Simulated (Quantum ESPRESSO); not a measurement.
**Worked example: self-consistent single point of Ga₂S₃ (P3m1, 10 atoms in the cell) in Quantum ESPRESSO**

Computed with LDA (PZ), GBRV 1.5 ultrasoft (LDA) pseudopotentials (plane waves; Quantum ESPRESSO).

This input was run:

```fortran
&CONTROL
 calculation = 'scf'
 prefix = 'Ga2S3'
 outdir = './out'
 pseudo_dir = './'
 verbosity = 'high'
 tprnfor = .true.
 tstress = .true.
/
&SYSTEM
 ibrav = 4
 A = 3.8765597464
 C = 19.1183500000
 nat = 10
 ntyp = 2
 ecutwfc = 50
 ecutrho = 250
 occupations = 'smearing'
 smearing = 'gaussian'
 degauss = 0.0036749
/
&ELECTRONS
 conv_thr = 1e-10
 mixing_beta = 0.7
/
ATOMIC_SPECIES
Ga    69.7230  ga_lda_v1.4.uspp.F.UPF
S     32.0600  s_lda_v1.4.uspp.F.UPF
ATOMIC_POSITIONS {crystal}
Ga    0.0000000000    0.0000000000    0.1726600000
Ga    0.0000000000    0.0000000000    0.4934500000
Ga    0.0000000000    0.0000000000    0.8202400000
Ga    0.3333333333    0.6666666667    0.0022100000
S     0.0000000000    0.0000000000    0.0424500000
S     0.0000000000    0.0000000000    0.3766500000
S     0.0000000000    0.0000000000    0.7115900000
S     0.3333333333    0.6666666667    0.2074700000
S     0.3333333333    0.6666666667    0.5438500000
S     0.3333333333    0.6666666667    0.8794400000
K_POINTS {automatic}
5 5 1  0 0 0
```

Log, with long lists cut:

```
     G-vector sticks info
     --------------------
     sticks:   dense  smooth     PW     G-vecs:    dense   smooth      PW
     Sum         925     745    211               112141    80359   12405

     bravais-lattice index     =            4
     lattice parameter (alat)  =       7.3256  a.u.
     unit-cell volume          =    1679.0770 (a.u.)^3
     number of atoms/cell      =           10
     number of atomic types    =            2
     number of electrons       =       112.00
     number of Kohn-Sham states=           67
     kinetic-energy cutoff     =      50.0000  Ry
     charge density cutoff     =     250.0000  Ry
     scf convergence threshold =      1.0E-10
     mixing beta               =       0.7000
     number of iterations used =            8  plain     mixing
     Exchange-correlation=  SLA  PZ   NOGX NOGC
                           (   1   1   0   0   0   0   0)

     crystal axes: (cart. coord. in units of alat)
               a(1) = (   1.000000   0.000000   0.000000 )
               a(2) = (  -0.500000   0.866025   0.000000 )
               a(3) = (   0.000000   0.000000   4.931783 )

     reciprocal axes: (cart. coord. in units 2 pi/alat)
               b(1) = (  1.000000  0.577350 -0.000000 )
               b(2) = (  0.000000  1.154701  0.000000 )
               b(3) = (  0.000000 -0.000000  0.202766 )

     ./ga_lda_v1.4.uspp.F.UPF
     Pseudo is Ultrasoft + core correction, Zval = 19.0
     Using radial grid of  871 points,  6 beta functions with:
     Q(r) pseudized with  8 coefficients,  rinner =    1.250   1.250   1.250
                                                       1.250   1.250

     ./s_lda_v1.4.uspp.F.UPF
     Pseudo is Ultrasoft + core correction, Zval =  6.0
     Using radial grid of  907 points,  6 beta functions with:
     Q(r) pseudized with  8 coefficients,  rinner =    1.300   1.300   1.300
   [... lines left out ...]
         5        S      tau(   5) = (  0.0000000  0.0000000  0.0424500  )
         6        S      tau(   6) = (  0.0000000  0.0000000  0.3766500  )
         7        S      tau(   7) = (  0.0000000  0.0000000  0.7115900  )
         8        S      tau(   8) = (  0.3333333  0.6666667  0.2074700  )
         9        S      tau(   9) = (  0.3333333  0.6666667  0.5438500  )
        10        S      tau(  10) = (  0.3333333  0.6666667  0.8794400  )

     number of k points=     5  Gaussian smearing, width (Ry)=  0.0037
                       cart. coord. in units 2pi/alat
        k(    1) = (   0.0000000   0.0000000   0.0000000), wk =   0.0800000
        k(    2) = (   0.0000000   0.2309401   0.0000000), wk =   0.4800000
        k(    3) = (   0.0000000   0.4618802   0.0000000), wk =   0.4800000
        k(    4) = (   0.2000000   0.3464102   0.0000000), wk =   0.4800000
        k(    5) = (   0.2000000   0.5773503   0.0000000), wk =   0.4800000

     Dense  grid:   112141 G-vectors     FFT dimensions: (  40,  40, 192)

     Smooth grid:    80359 G-vectors     FFT dimensions: (  36,  36, 180)

     Initial potential from superposition of free atoms

     starting charge     107.9998, renormalised to     112.0000
     Self-consistent Calculation

     iteration #  1     ecut=    50.00 Ry     beta= 0.70
     Davidson diagonalization with overlap

---- Real-time Memory Report at c_bands before calling an iterative solver
           409 MiB given to the printing process from OS
           161 MiB allocation reported by mallinfo(arena+hblkhd)
------------------
     ethr =  1.00E-02,  avg # of iterations =  5.4

     total energy              =   -1760.66532907 Ry
     estimated scf accuracy    <      54.18905085 Ry

     iteration #  2     ecut=    50.00 Ry     beta= 0.70
     Davidson diagonalization with overlap

---- Real-time Memory Report at c_bands before calling an iterative solver
           514 MiB given to the printing process from OS
           196 MiB allocation reported by mallinfo(arena+hblkhd)
------------------
     c_bands:  1 eigenvalues not converged
     ethr =  1.00E-02,  avg # of iterations = 18.8

     total energy              =   -1639.34811585 Ry
     estimated scf accuracy    <    5753.50065854 Ry

   [... lines left out ...]
------------------
     ethr =  1.00E-02,  avg # of iterations = 10.6

     total energy              =   -1785.50391591 Ry
     estimated scf accuracy    <     125.78349310 Ry

   [... 41 blocks of this kind left out ...]

     iteration # 45     ecut=    50.00 Ry     beta= 0.70
     Davidson diagonalization with overlap

---- Real-time Memory Report at c_bands before calling an iterative solver
           530 MiB given to the printing process from OS
           216 MiB allocation reported by mallinfo(arena+hblkhd)
------------------
     ethr =  3.04E-13,  avg # of iterations =  1.0

     total energy              =   -1804.53331625 Ry
     estimated scf accuracy    <          3.5E-10 Ry

     iteration # 46     ecut=    50.00 Ry     beta= 0.70
     Davidson diagonalization with overlap

---- Real-time Memory Report at c_bands before calling an iterative solver
           530 MiB given to the printing process from OS
           216 MiB allocation reported by mallinfo(arena+hblkhd)
------------------
     ethr =  3.04E-13,  avg # of iterations =  1.0
     End of self-consistent calculation

          k = 0.0000 0.0000 0.0000 ( 10095 PWs)   bands (ev):

   -90.4263 -90.4003 -90.4003 -90.2402 -90.2402 -90.2193 -89.6432 -89.6432
   -89.6051 -88.7256 -88.7256 -88.6961 -11.4925 -11.3167 -11.3065 -11.3065
   -11.2093 -11.2093 -11.1475 -11.1475 -11.0423 -11.0423 -10.7197 -10.6525
   -10.4829 -10.4829 -10.4305 -10.4305  -9.8123  -9.7041  -9.5763  -9.5763
    -9.5052  -9.5052  -9.3651  -8.0166  -6.6480  -6.1940  -2.8388  -1.0963
     0.3021   0.8711   0.8711   1.0303   1.4132   1.4132   1.8583   1.8583
     2.0985   3.4165   3.4165   3.5994   3.8995   4.0151   4.9524   5.0953
     5.0953   5.3263   5.3263   6.0987   7.4361   7.4361   8.0749   8.1174
     8.1174   9.0267   9.0613

     occupation numbers
     1.0000   1.0000   1.0000   1.0000   1.0000   1.0000   1.0000   1.0000
     1.0000   1.0000   1.0000   1.0000   1.0000   1.0000   1.0000   1.0000
     1.0000   1.0000   1.0000   1.0000   1.0000   1.0000   1.0000   1.0000
     1.0000   1.0000   1.0000   1.0000   1.0000   1.0000   1.0000   1.0000
     1.0000   1.0000   1.0000   1.0000   1.0000   1.0000   1.0000   1.0000
     1.0000   1.0000   1.0000   1.0000   1.0000   1.0000   1.0000   1.0000
     1.0000   1.0000   1.0000   1.0000   1.0000   1.0000   0.8417   0.0012
     0.0012   0.0000   0.0000   0.0000   0.0000   0.0000   0.0000   0.0000
     0.0000   0.0000   0.0000

          k = 0.0000 0.2309 0.0000 ( 10034 PWs)   bands (ev):

   -90.4262 -90.4003 -90.4002 -90.2402 -90.2401 -90.2193 -89.6432 -89.6432
   -89.6050 -88.7255 -88.7255 -88.6961 -11.5014 -11.3971 -11.2918 -11.2671
   -11.2144 -11.2072 -11.1813 -11.1329 -11.0515 -11.0417 -10.7095 -10.5772
   -10.4752 -10.4377 -10.4280 -10.2250  -9.7030  -9.6160  -9.5659  -9.5120
    -9.5039  -9.4871  -9.1133  -7.6786  -6.5373  -6.0906  -2.8386  -1.5579
    -0.7526  -0.4046   0.1684   0.4280   0.5594   1.0066   1.5578   1.6223
     1.9238   2.3815   3.0171   3.7022   4.1893   4.6142   4.9721   4.9748
     5.1179   5.1968   5.8381   7.1612   7.1875   7.4586   8.1868   8.2135
     8.8469   9.1066   9.1927

     occupation numbers
   [... lines left out ...]
     the Fermi energy is     4.9878 ev
!    total energy              =   -1804.53331625 Ry
   [... lines left out ...]
     hartree contribution      =    1076.62958666 Ry
     xc contribution           =    -240.79757195 Ry
     ewald contribution        =    -542.99004463 Ry

     convergence has been achieved in  46 iterations

     Forces acting on atoms (cartesian axes, Ry/au):

     atom    1 type  1   force =     0.00000000    0.00000000   -0.00570176
     atom    2 type  1   force =     0.00000000    0.00000000   -0.00906792
     atom    3 type  1   force =     0.00000000    0.00000000   -0.00013948
     atom    4 type  1   force =     0.00000000    0.00000000    0.00106724
     atom    5 type  2   force =     0.00000000    0.00000000    0.01056894
     atom    6 type  2   force =     0.00000000    0.00000000    0.01350742
     atom    7 type  2   force =     0.00000000    0.00000000    0.00971647
     atom    8 type  2   force =     0.00000000   -0.00000000   -0.00516948
     atom    9 type  2   force =     0.00000000    0.00000000   -0.01067428
     atom   10 type  2   force =     0.00000000    0.00000000   -0.00410716

     Total force =     0.025729     Total SCF correction =     0.000022

          total   stress  (Ry/bohr**3)                   (kbar)     P=      -45.76
  -0.00032022   0.00000000   0.00000000          -47.11        0.00        0.00
   0.00000000  -0.00032022  -0.00000000            0.00      -47.11       -0.00
   0.00000000  -0.00000000  -0.00029285            0.00       -0.00      -43.08

   JOB DONE.
```

The run converged in 46 iterations.

The starting cell comes from a database of computed structures (which also holds hypothetical and non-ambient phases and stackings), without a prior relaxation at this level. With a pressure of about -5 GPa the cell is away from its equilibrium volume at this level. The run gives no clean gap (levels at the Fermi energy touch, overlap or are partly filled at this smearing), which alone does not show that the compound is a metal.

Cost on one core of a shared machine: roughly 7 min.
